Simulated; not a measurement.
## A computed series for YN: response to strain

Consider YN in the rock salt structure (space group Fm-3m, No. 225; a = 4.856 Å). Axes: x, y, z lie along the cube axes.

Strains are applied to the cell along y, with the x and z lengths held at their unstrained values, and any free atomic positions relax.

Computed with PBEsol/PAW, no SOC.

Computed cases, in order: uniaxial strain ε_yy = −5.74 %; uniaxial strain ε_yy = −5.49 %; the unstrained base; uniaxial strain ε_yy = +2.60 %.

Question: Between which two neighbouring cases does the band gap open or close?

Answer: Between uniaxial strain ε_yy = −5.49 % (zero) and the unstrained base (0.08 eV). The whole series: uniaxial strain ε_yy = −5.74 %: zero; uniaxial strain ε_yy = −5.49 %: zero; the unstrained base: 0.08 eV; uniaxial strain ε_yy = +2.60 %: 0.07 eV.

All cases were solved on a Γ-centred 12×12×12 k-mesh of the two-atom cell. No phonon test of stability was made. The base started in P3_121 and relaxed to Fm-3m at this level. All final runs are without spin polarisation. A zero or small gap of YN can be the functional's error rather than a property of the material.
